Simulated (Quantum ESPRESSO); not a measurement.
A self-consistent single point of CaBr₂ (Pnnm, 6 atoms in the cell) with Quantum ESPRESSO.

Computed with PBEsol, spin-orbit coupling, PseudoDojo fully relativistic norm-conserving (PBESOL) pseudopotentials (plane waves; Quantum ESPRESSO).

```
CaBr2
1.0
    6.65497     0.00000     0.00000
    0.00000     6.90553     0.00000
    0.00000     0.00000     4.36577
Ca Br
2 4
Cartesian
  0.00000   0.00000   0.00000
  3.32748   3.45276   2.18289
  1.83311   2.26135   0.00000
  4.82186   4.64418   0.00000
  5.16060   1.19141   2.18289
  1.49437   5.71412   2.18289
```

Reference input (self-consistent single point, DFT, PBEsol, plane waves, GBRV 1.5 ultrasoft (PBESOL) pseudopotentials): ecutwfc = 40 Ry; ecutrho = 200 Ry; occupations = fixed; potentials = {Ca: ca_pbesol_v1.uspp.F.UPF, Br: br_pbesol_v1.4.uspp.F.UPF}; K_POINTS = automatic 2 2 3 0 0 0; nbnd = 28; conv_thr = 1e-09 Ry. This run's input differs from it in these lines:

```diff
@@ -11,6 +11,7 @@
    ntyp = 2,
-   ecutwfc = 40,
-   ecutrho = 200,
+   ecutwfc = 70,
    occupations = 'fixed',
-   nbnd = 28,
+   nbnd = 56,
+   noncolin = .true.,
+   lspinorb = .true.,
 /
@@ -20,4 +21,4 @@
 ATOMIC_SPECIES
-Ca    40.0780  ca_pbesol_v1.uspp.F.UPF
-Br    79.9040  br_pbesol_v1.4.uspp.F.UPF
+Ca    40.0780  Ca.upf
+Br    79.9040  Br.upf
 CELL_PARAMETERS {angstrom}
```

Output, abridged:

```
     Self-consistent Calculation

     iteration #  1     ecut=    70.00 Ry     beta= 0.70

     Threshold (ethr) on eigenvalues was too large:
     Diagonalizing with lowered threshold

     c_bands:  2 eigenvalues not converged
     c_bands:  1 eigenvalues not converged

     total energy              =    -281.17347077 Ry
     estimated scf accuracy    <       0.07062054 Ry

     iteration #  2     ecut=    70.00 Ry     beta= 0.70

     total energy              =    -281.18828903 Ry
     estimated scf accuracy    <       0.00751911 Ry

     iteration #  3     ecut=    70.00 Ry     beta= 0.70
     c_bands:  1 eigenvalues not converged
     c_bands:  4 eigenvalues not converged

     total energy              =    -281.19054019 Ry
     estimated scf accuracy    <       0.00039452 Ry

   [... 3 blocks of this kind left out ...]

     iteration #  7     ecut=    70.00 Ry     beta= 0.70

     total energy              =    -281.19070251 Ry
     estimated scf accuracy    <       0.00000002 Ry

     iteration #  8     ecut=    70.00 Ry     beta= 0.70
     End of self-consistent calculation

     highest occupied, lowest unoccupied level (ev):     2.0123    6.4241

!    total energy              =    -281.19070251 Ry
     estimated scf accuracy    <          1.4E-10 Ry

     convergence has been achieved in   8 iterations

     Forces acting on atoms (cartesian axes, Ry/au):

     atom    1 type  1   force =     0.00000000    0.00000000    0.00000000
     atom    2 type  1   force =     0.00000000    0.00000000    0.00000000
     atom    3 type  2   force =     0.00174024    0.00139123   -0.00000000
     atom    4 type  2   force =    -0.00174024   -0.00139123   -0.00000000
     atom    5 type  2   force =     0.00174024   -0.00139123   -0.00000000
     atom    6 type  2   force =    -0.00174024    0.00139123   -0.00000000

     Total force =     0.004456     Total SCF correction =     0.000003

          total   stress  (Ry/bohr**3)                   (kbar)     P=       -9.36
  -0.00006224   0.00000000   0.00000000           -9.16        0.00        0.00
   0.00000000  -0.00005910   0.00000000            0.00       -8.69        0.00
   0.00000000   0.00000000  -0.00006947            0.00        0.00      -10.22

   JOB DONE.
```

The run converged in 8 iterations. Against the reference run the pressure hardly changes (-0.95 to -0.94 GPa), the largest force hardly changes (0.058 to 0.057 eV/Å) and the gap on the mesh goes from 4.457 to 4.412 eV. The full log also holds: “c_bands:  1 eigenvalues not converged”. The full log also holds: “c_bands:  4 eigenvalues not converged”.

The starting cell comes from a database of computed structures (which also holds hypothetical and non-ambient phases and stackings), without a prior relaxation at this level.

Cost on one core of a shared machine: roughly 3 min.
